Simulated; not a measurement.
TlBr (Pm-3m), HSE06 with spin-orbit coupling, rigid bands: N_c = 3.41e18 cm⁻³ at 300 K and an electron conductivity mass of 0.268 mₑ.

Q: For 1e17 electrons per cm³ at 300 K, place the Fermi level, estimate the Seebeck coefficient of a parabolic band with constant τ, and give mobility and conductivity for τ = 10 fs.

A: The level lies k_BT ln(N_c/n) = 0.091 eV below the conduction-band minimum. S ≈ −(k_B/e)[ln(N_c/n) + 5/2] = -520 μV/K, against -517 μV/K from the full bands (mean over directions). μ = eτ/m = 65.6 cm²/(V·s) and σ = neμ = 1.05 S/cm. τ is assumed, not computed.

Band transport and this doping are assumed; polarons and phonon drag are left out. Geometry: cell and atoms relaxed with PBEsol+D3(BJ).

PBEsol with a dispersion correction tends to overbind, so the cell can be several per cent short, in bad cases over ten, which shifts the gap and the masses, either way depending on the compound.
